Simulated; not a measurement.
Defect migration in wurtzite BeO: Be vacancy, charge state -2. Calculation: PBE, PAW (plane waves to 420 eV).

Cell of 72 host sites held at the relaxed PBE lattice; the Γ point alone; Fermi-Dirac width 0.01 eV, spin-restricted; finite-size errors left in. No zero-point or tunnelling terms. The charge state is imposed; whether it is stable for some Fermi level was not computed. Forms of the defect that were not tried may lie lower.

Barriers: single points on a 2×2×2 k-point mesh shifted by half a step along c at the bands' geometries.

The step: one Be atom jumps into the vacancy from a nearby Be site. Atoms about the jump, Cartesian Å from the middle of the jump, before and after:

```tsv
atom	x0	y0	z0	x1	y1	z1
Be1	0.66	-1.14	0.00	-0.66	1.14	0.00
O2	-0.66	-0.53	-0.56	-0.79	-0.30	-0.56
O3	2.06	-0.38	-0.51	2.19	-0.30	-0.56
O4	0.83	2.05	-0.56	0.70	1.97	-0.51
O5	-0.66	1.19	1.90	-0.65	1.19	1.70
O6	0.70	-1.16	1.70	0.70	-1.16	1.90
Be7	2.01	1.21	0.00	2.06	1.14	0.00
Be8	-0.66	-0.34	2.21	-0.62	-0.40	2.21
O9	2.06	1.19	1.70	2.06	1.19	1.70
Be10	-0.66	-0.37	-2.12	-0.65	-0.38	-2.12
Be11	-1.97	-1.14	0.00	-1.97	-1.14	0.00
Be12	2.05	-0.37	2.21	2.02	-0.40	2.21
Be13	0.66	1.95	2.21	0.70	1.96	2.21
Be14	2.05	-0.38	-2.17	2.05	-0.38	-2.12
Be15	0.69	1.97	-2.12	0.70	1.97	-2.17
O16	-2.01	-1.16	1.70	-2.01	-1.16	1.70
O17	0.71	-2.72	-0.50	0.70	-2.88	-0.56
O18	-2.15	2.05	-0.56	-2.00	1.97	-0.50
O19	0.72	-1.17	-2.72	0.70	-1.16	-2.70
O20	-0.66	1.19	-2.70	-0.65	1.20	-2.72
Be21	3.41	-1.16	0.01	3.37	-1.14	0.00
Be22	0.70	3.49	0.00	0.70	3.54	0.01
Be23	-1.98	1.95	2.21	-2.01	1.97	2.21
Be24	0.70	-2.72	2.21	0.70	-2.68	2.21
O25	2.07	1.18	-2.72	2.05	1.20	-2.72
O26	3.41	-1.16	1.69	3.41	-1.16	1.70
O27	0.70	3.54	1.70	0.70	3.54	1.69
Be28	0.71	-2.72	-2.16	0.70	-2.72	-2.12
Be29	-2.01	1.97	-2.12	-2.00	1.97	-2.16
Be30	-3.33	1.21	0.00	-3.37	1.19	0.00
O31	-0.66	-0.40	3.93	-0.68	-0.37	3.93
O32	-2.03	-1.17	-2.72	-2.03	-1.17	-2.72
```

**Question.** Give the saddle-point geometry and the barrier.

**Answer.** 
```csv
atom,x,y,z
Be1,0.33,0.19,0.17
O2,-0.78,-0.45,-0.60
O3,2.04,-0.26,-0.50
O4,0.80,1.91,-0.50
O5,-0.58,1.13,1.77
O6,0.69,-1.07,1.77
Be7,2.18,1.26,0.00
Be8,-0.66,-0.38,2.28
O9,2.10,1.22,1.71
Be10,-0.68,-0.39,-2.16
Be11,-2.02,-1.16,0.00
Be12,2.05,-0.37,2.23
Be13,0.71,1.96,2.23
Be14,2.02,-0.37,-2.13
Be15,0.69,1.94,-2.13
O16,-2.02,-1.17,1.70
O17,0.70,-2.82,-0.57
O18,-2.09,2.02,-0.57
O19,0.70,-1.15,-2.72
O20,-0.65,1.19,-2.72
Be21,3.34,-1.15,0.01
Be22,0.67,3.47,0.01
Be23,-1.95,1.95,2.14
Be24,0.71,-2.66,2.14
O25,2.07,1.20,-2.72
O26,3.40,-1.16,1.69
O27,0.70,3.53,1.69
Be28,0.70,-2.72,-2.12
Be29,-2.00,1.97,-2.12
Be30,-3.30,1.21,-0.02
O31,-0.68,-0.39,3.95
O32,-2.05,-1.18,-2.73
```
It lies 1.73 eV above the start and 1.73 eV above the end. The saddle point's order was not checked, and it lies on a symmetry element of the cell, where a band can be held.
